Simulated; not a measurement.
Cell and atoms of amorphous alumina (Al28O42): The frame is taken from the quench, at a set temperature of 300 K (mean kinetic temperature of the stretch 320 K), run with the CHGNet potential and a short-range wall. O atoms were pushed apart under 1.9 Å during the dynamics, to hinder bonds among them. The volume is set by the preparation, not predicted. It is a model cell: composition and starting density were chosen by hand, and all elements were melted together. The stretch lasted under a few ps.

```
Al2O3
1.0
    9.37032     0.00000     0.00000
    0.00000     9.37032     0.00000
    0.00000     0.00000     9.37032
Al O
28 42
Direct
  0.62218   0.19516   0.95851
  0.08126   0.61082   0.16606
  0.64410   0.75165   0.41961
  0.91041   0.24514   0.95389
  0.19472   0.21511   0.92363
  0.93333   0.85123   0.26957
  0.02786   0.75333   0.61535
  0.32481   0.89474   0.47559
  0.40052   0.63702   0.20945
  0.92220   0.53755   0.47796
  0.06534   0.31302   0.24499
  0.74791   0.73202   0.76829
  0.41342   0.99072   0.89003
  0.41001   0.28210   0.18326
  0.42762   0.46287   0.89224
  0.97278   0.80083   0.97597
  0.73899   0.43342   0.69409
  0.29817   0.71553   0.91462
  0.10414   0.01216   0.72450
  0.48713   0.70146   0.67146
  0.25260   0.19230   0.46756
  0.74563   0.13169   0.27520
  0.22761   0.45770   0.67079
  0.65179   0.86465   0.09238
  0.58871   0.41014   0.40429
  0.21435   0.97535   0.15157
  0.57085   0.15767   0.60165
  0.90693   0.19481   0.52242
  0.25693   0.37369   0.84826
  0.55088   0.12927   0.79374
  0.91999   0.20416   0.32545
  0.22978   0.67134   0.26466
  0.11916   0.66649   0.97073
  0.31347   0.86852   0.02290
  0.35014   0.58249   0.73939
  0.28618   0.13758   0.07169
  0.10100   0.57127   0.58332
  0.61115   0.57663   0.77517
  0.50273   0.32413   0.01962
  0.41505   0.07211   0.52601
  0.31888   0.33500   0.56577
  0.75553   0.79725   0.94321
  0.26326   0.08127   0.80467
  0.07702   0.13491   0.55892
  0.05571   0.32657   0.05907
  0.65966   0.80516   0.60968
  0.58493   0.24099   0.29192
  0.01260   0.48890   0.29867
  0.71615   0.56994   0.41117
  0.77872   0.18479   0.07277
  0.56007   0.01414   0.02128
  0.73411   0.11951   0.49781
  0.60313   0.35240   0.57680
  0.99128   0.85371   0.78199
  0.17890   0.87202   0.60177
  0.39799   0.60107   0.02121
  0.03472   0.93257   0.11039
  0.23538   0.26739   0.30167
  0.01389   0.13535   0.85140
  0.86033   0.62398   0.66796
  0.92098   0.70134   0.14487
  0.44220   0.74629   0.48169
  0.45699   0.45939   0.28523
  0.88943   0.37684   0.58378
  0.75592   0.93458   0.25118
  0.76514   0.32281   0.84682
  0.93695   0.76045   0.43264
  0.42632   0.82257   0.80729
  0.24325   0.98965   0.33330
  0.55668   0.75538   0.22834
```

Method: PBE, scalar-relativistic without spin-orbit coupling (plane waves to 420 eV, PAW). Sampling: the zone centre alone; Fermi-Dirac width 0.02 eV; no spin polarisation.

What static pressure (without the ions' kinetic part) does the frame have on this sampling and cutoff?

-3.09 GPa

Predict the force on each atom.


| atom | Fx | Fy | Fz |
|---|---|---|---|
| Al1 | 1.63 | -0.69 | -1.00 |
| Al2 | 0.78 | -0.28 | 0.21 |
| Al3 | -0.95 | -0.69 | -0.17 |
| Al4 | -1.41 | 1.15 | 0.49 |
| Al5 | -0.97 | -0.34 | -0.07 |
| Al6 | -0.27 | -0.57 | -1.33 |
| Al7 | 0.36 | -1.71 | -0.47 |
| Al8 | -0.37 | 1.28 | 0.33 |
| Al9 | 1.44 | -0.89 | 0.76 |
| Al10 | 0.48 | 0.78 | -0.55 |
| Al11 | -2.01 | 0.20 | 0.51 |
| Al12 | -0.89 | -0.14 | -1.15 |
| Al13 | 0.22 | 0.70 | 0.10 |
| Al14 | 0.42 | 0.11 | 1.73 |
| Al15 | 0.34 | -0.09 | 0.27 |
| Al16 | -0.24 | -0.56 | -0.01 |
| Al17 | 0.23 | 0.71 | 0.46 |
| Al18 | -0.36 | 0.91 | -0.30 |
| Al19 | 0.58 | 0.81 | -0.50 |
| Al20 | 0.05 | 0.88 | -0.25 |
| Al21 | 1.11 | -1.67 | 2.26 |
| Al22 | 0.02 | 1.03 | -0.30 |
| Al23 | -0.02 | -0.37 | -1.30 |
| Al24 | -0.65 | -0.13 | 0.70 |
| Al25 | 0.46 | 0.54 | -1.75 |
| Al26 | 1.50 | -0.47 | -1.01 |
| Al27 | -0.72 | -0.28 | 0.35 |
| Al28 | -0.74 | 1.22 | -1.14 |
| O29 | 0.18 | 0.33 | 0.23 |
| O30 | -0.14 | -0.12 | -1.36 |
| O31 | 0.82 | 0.14 | -0.20 |
| O32 | -0.58 | 0.43 | -0.88 |
| O33 | -0.57 | -0.14 | -0.06 |
| O34 | -0.88 | 1.63 | 1.33 |
| O35 | 0.03 | 0.63 | 0.96 |
| O36 | 0.77 | 1.11 | 0.69 |
| O37 | -0.02 | 0.25 | 0.05 |
| O38 | 0.29 | -0.46 | -0.04 |
| O39 | -1.22 | 1.45 | -0.95 |
| O40 | -0.60 | -0.69 | -0.59 |
| O41 | -1.13 | 0.44 | 0.17 |
| O42 | 1.09 | 0.37 | 0.42 |
| O43 | 0.36 | -1.08 | 0.02 |
| O44 | 0.85 | -0.66 | 0.82 |
| O45 | -0.22 | -0.70 | -1.33 |
| O46 | -0.19 | -0.11 | 0.59 |
| O47 | -0.11 | -0.74 | -0.16 |
| O48 | -0.29 | -1.09 | 0.68 |
| O49 | -0.20 | -0.95 | 0.43 |
| O50 | -0.29 | -0.88 | 1.20 |
| O51 | 0.05 | -0.31 | 0.87 |
| O52 | 0.23 | -0.78 | 0.61 |
| O53 | 0.09 | -0.38 | 1.54 |
| O54 | -0.37 | 0.27 | 0.33 |
| O55 | 0.27 | -0.07 | -0.19 |
| O56 | 0.75 | -1.57 | -0.08 |
| O57 | -0.55 | 0.59 | 0.94 |
| O58 | 0.54 | 0.78 | -1.54 |
| O59 | 0.74 | 0.41 | -0.01 |
| O60 | 0.37 | -0.24 | 0.53 |
| O61 | -0.80 | 1.16 | 0.18 |
| O62 | 0.32 | -0.29 | 0.38 |
| O63 | -1.63 | 1.58 | -1.49 |
| O64 | -0.13 | -1.10 | -0.99 |
| O65 | 0.61 | 0.18 | 0.09 |
| O66 | 0.32 | -0.10 | 0.30 |
| O67 | 0.36 | 0.37 | 1.08 |
| O68 | 0.61 | -0.68 | -1.52 |
| O69 | -0.14 | -0.63 | 0.28 |
| O70 | 0.42 | 0.19 | -0.21 |
(forces in eV/Å)
